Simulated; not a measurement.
## ZrGe with two functionals, pressure 50 GPa

The parent structure is ZrGe (space group Pnma, No. 62; a = 7.109 Å, b = 3.941 Å, c = 5.426 Å; a cell from a computed database, its experimental status unchecked).

(Cell as relaxed with PBE.)

Levels (PAW, earlier PAW set): PBE (420 eV, no spin-orbit coupling); r2SCAN (500 eV, scalar-relativistic without spin-orbit coupling).

Each level relaxes its own structure.

```json
[
 {"base": "volume per atom", "PBE": "19.00 Å³", "r2SCAN": "18.80 Å³"},
 {"base": "band gap", "PBE": "zero", "r2SCAN": "zero"}
]
```

Perturbation: cell and atoms relaxed at a pressure of 50 GPa.

```
quantity                           PBE  r2SCAN
-----------------------------  -------  ------
band gap                          zero     [?]
shortest interatomic distance  2.428 Å     [?]
```

### Question
Given the PBE results, estimate those of r2SCAN.

### Answer

- band gap, r2SCAN: zero
- shortest interatomic distance, r2SCAN: 2.415 Å

PBE's shortest interatomic distance lies 0.013 Å above r2SCAN's (0.5 %); the two agree on the band gap. Neither level is exact; r2SCAN is the comparison here, not a measurement.

Load acts through the strain it causes; cell and atoms are relaxed under it. Whether these cells are dynamically stable was not tested. Competing high-pressure phases were not computed. The final runs are not spin-polarised.
